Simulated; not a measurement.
An input (r2SCAN/PAW, no SOC):

Input:
```yaml
crystal:
  lattice:
    - [0, 2.9738858035, 2.9738858035]
    - [2.9738858035, 0, 2.9738858035]
    - [2.9738858035, 2.9738858035, 0]
  atoms:
    - { symbol: P, position: [0.75, 0.75, 0.75] }
    - { symbol: In, position: [0, 0, 0] }
basis: { ecutwfc: 500, ecutrho_ratio: 4, xc_grid: 4, fft_grid_basis: typed }
kpoints: { mp_grid: { grid: [10, 10, 10] } }
hamiltonian:
  xc: r2scan
  dispersion: none
  pseudopotentials: { kind: paw }
scf: { occupations: { method: fermi_dirac, width: 0.05 }, convergence: { dr2_threshold: 0.0000000002 } }
relax: { f_tol: 0.005, max_steps: 50 }
output: { forces: true, stress: true }
checkpoint: { write: state.ck, write_every: 1000 }
```

**Question.** Which set-up lines will the program print for symmetry, k-points, plane waves at Γ and bands?

**Answer.** Space group F-43m (ITA 216) with 24 operations, k-points 47 of 1000, 1363 plane waves at Γ, 13 bands.

**Question.** And the final pressure?

**Answer.** -1.35 GPa (compression positive).

No symmetry-breaking start was tried, so stability is untested.
